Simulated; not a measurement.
Strongest site found for H on several surfaces, against ½ H2(g).

Host crystals: corundum, with a band gap; hexagonal La2O3, with a band gap; NiAl, a metal or without a clear band gap; ScAl3, a metal or without a clear band gap; Ti3AlC, a metal or without a clear band gap; C54 TiSi2, a metal or without a clear band gap (PBE, PBE, scalar-relativistic without spin-orbit coupling).

The numbers are results of PBE (plane waves to 420 eV, PAW), not measurements.

Counted are starts at which the adsorbate stayed whole and on top. Thin slabs; no dispersion, zero-point or thermal terms; negative values mean binding.

| surface, area an adsorbate | bonded to | E_ads (eV) | shortest bond to the host (Å) |
|---|---|---|---|
| ScAl3 (111) (3 Al + Sc on top), 29 Å² | 2 Al + Sc | -0.36 | ___ |
| C54 TiSi2 (001) (2 Si + Ti on top), 20 Å² | Si + Ti | ___ | ___ |
| hexagonal La2O3 (0001) (O on top), 54 Å² | O | 1.51 | 0.97 |
| NiAl (110) (Al + Ni on top), 12 Å² | 2 Ni | -0.26 | 1.72 |
| corundum (01-12) (2 O on top), 25 Å² | O | 1.53 | ___ |
| Ti3AlC (100) (Al + Ti on top), 17 Å² | Al + Ti | -0.28 | 1.78 |

Question: Fill in the missing entries.

Answer: 
- ScAl3 (111) (3 Al + Sc on top), 29 Å², shortest bond to the host (Å): 1.90
- C54 TiSi2 (001) (2 Si + Ti on top), 20 Å², E_ads (eV): -0.15
- C54 TiSi2 (001) (2 Si + Ti on top), 20 Å², shortest bond to the host (Å): 1.67
- corundum (01-12) (2 O on top), 25 Å², shortest bond to the host (Å): 1.00
